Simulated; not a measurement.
PbTe: tensor shear ε_xz = −0.83 %

Take PbTe in the rock salt structure (space group Fm-3m, No. 225; a = 6.569 Å) as the base. Axes: x, y, z lie along the cube axes.

The change: tensor shear ε_xz = −0.83 % (engineering shear γ = -0.0166), atoms relaxed at fixed cell.

Computed with PBE (PAW, spin-orbit coupling left out), earlier PAW set. k-mesh 9×9×9 (Γ-centred); smearing 0.05 eV (Fermi–Dirac).

* **Volume per atom**: 35.44 Å³ (base 35.44 Å³)
* **Space group**: Immm (No. 71) (base Fm-3m (No. 225))
* **Energy relative to the base (free energy F)**: +0.4 meV/atom
* **Pressure (mean of the normal stresses, compression positive)**: 0.00 GPa (base 0.00 GPa)
* **Band gap**: 0.76 eV (base 0.83 eV)
* **Gap character**: indirect, S → R
* **Smallest direct gap**: 0.83 eV (base 0.83 eV)
* **Valley order (the lowest conduction-band minima on the path, energy above the VBM, named in the base's zone)**: L along [111] 0.76 eV; L along [11-1] 0.84 eV; a point along [101], about 0.5 Å⁻¹ from Γ 1.28 eV; a point along [10-1], about 0.5 Å⁻¹ from Γ 1.40 eV (base L along ⟨111⟩ 0.83 eV; a point along ⟨110⟩, about 0.5 Å⁻¹ from Γ 1.37 eV; a point along ⟨100⟩, about 0.3 Å⁻¹ from Γ 1.81 eV)
* **Stress (xx, yy, zz, yz, xz, xy; compression positive)**: (0.00, 0.00, 0.00, 0.00, 0.24, 0.00) GPa

Final structure:

```xyz
2
Lattice="-0.0273 3.2847 3.2847 3.2574 0.0000 3.2574 3.2847 3.2847 -0.0273" Properties=species:S:1:pos:R:3 pbc="T T T"
Te     0.0000     0.0000     0.0000
Pb     3.2574     3.2847     3.2574
```

With Pb and Te present, leaving out spin-orbit coupling can change the band edges. The cells carry an imposed strain or load. Whether these cells are dynamically stable was not tested. k-point labels follow each cell's own Brillouin zone.
